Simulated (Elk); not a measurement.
## Short convergence ladders for Nb (Im-3m, 1 atom in the cell)

```xyz
1
Lattice="-1.6583 1.6583 1.6583 1.6583 -1.6583 1.6583 1.6583 1.6583 -1.6583" Properties=species:S:1:pos:R:3 pbc="T T T"
Nb     0.0000     0.0000     0.0000
```

Base method: PBE, all-electron FP-LAPW, Elk's shipped species files, APW+lo basis with extra local orbitals (Elk).

Base settings: xctype = 20; rgkmax = 8; swidth = 0.00367493 Ha; ngridk = 8 8 8; gmaxvr = 16 1/bohr; nxlo = 2; lorbcnd = true; lmaxi = 2; maxscl = 100.

**The k-point mesh at a smearing width of 0.3 eV**

In this ladder: swidth = 0.0110248 Ha.

Only quantities that move along the ladder and can be compared are tabulated.

```tsv
ngridk	free energy less the last step's (meV/atom)
5 5 5	22.81
6 6 6	7.79
7 7 7	-7.18
9 9 9	2.52
10 10 10	3.47
15 15 15	0.23
18 18 18	-0.03
22 22 22	-0.06
27 27 27	0.00
```

Coarsest ngridk that holds the free energy within 0.5 meV/atom of the last step, with all finer ones: 15 15 15; the step before is off by 3.5 meV/atom.

**The width of Gaussian smearing**

In this ladder: ngridk = 13 13 13; stype = 0.

Narrow widths need finer meshes than wide ones, so the last steps can hold mesh noise.

Only quantities that move along the ladder and can be compared are tabulated; pressure and forces are left out, as mesh noise rules them at narrow widths.

```tsv
swidth	total energy (no entropy term) less the last step's (meV/atom)
0.0367493 Ha	247.90
0.0183747 Ha	77.84
0.0110248 Ha	33.39
0.00734986 Ha	15.49
0.00367493 Ha	2.32
0.00183747 Ha	0.00
```

Widest swidth that holds the total energy (no entropy term) within 5 meV/atom of the last step, with all finer ones: 0.00367493 Ha; the step before is off by 15 meV/atom.

**The SCF threshold**

Moved along: epsengy.

The mesh stays at the base's, so the ladder's end is converged at best in this setting alone.

Only quantities that move along the ladder and can be compared are tabulated.

```tsv
epspot	free energy less the last step's (meV/atom)
3.7e-05 Ha	-1.51
3.7e-06 Ha	-0.14
3.7e-07 Ha	-0.07
3.7e-08 Ha	0.00
3.7e-09 Ha	0.00
```

Coarsest epspot that holds the free energy within 1 meV/atom of the last step, with all finer ones: 3.7e-06 Ha; the step before is off by 1.5 meV/atom.

On the base run: the starting cell has typed, rounded lattice constants, without a prior relaxation at this level. Its lattice was rescaled by up to half a per cent. Spin polarisation is off. Values depend on the basis (sphere radii, cutoffs, local orbitals), which need not be converged.

Left out of this page: 2 runs of the series outside the window shown, repeating another row's setting, or not comparable; 5 runs of the series failed or unconverged.
